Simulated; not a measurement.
Formation enthalpy (eV/atom) along a series of related solids, from LDA (PAW).

| solid | LDA |
|---|---|
| CaC₂ (I4/mmm, No. 139; start mp-2482) | 0.080 |
| SrC₂ (I4/mmm, No. 139; start mp-2630) | 0.113 |
| BaC₂ (I4/mmm, No. 139; start mp-1735) | [?] |

**Question.** Complete the blanks.

**Answer.** 
- BaC₂ (I4/mmm, No. 139; start mp-1735), LDA: 0.202

Each level is taken at its own relaxed cell. Caveats: the relaxation could not lower the start's symmetry, so the cell can be a saddle point above a distorted one (CaC2, SrC2, BaC2). The program's density-functional and Hartree–Fock values are scalar-relativistic unless marked +SOC, with PAW data made under PBE.

A start named mp-… is a Materials Project structure, which can be a computed phase never made.

The program is a code for electronic structure.
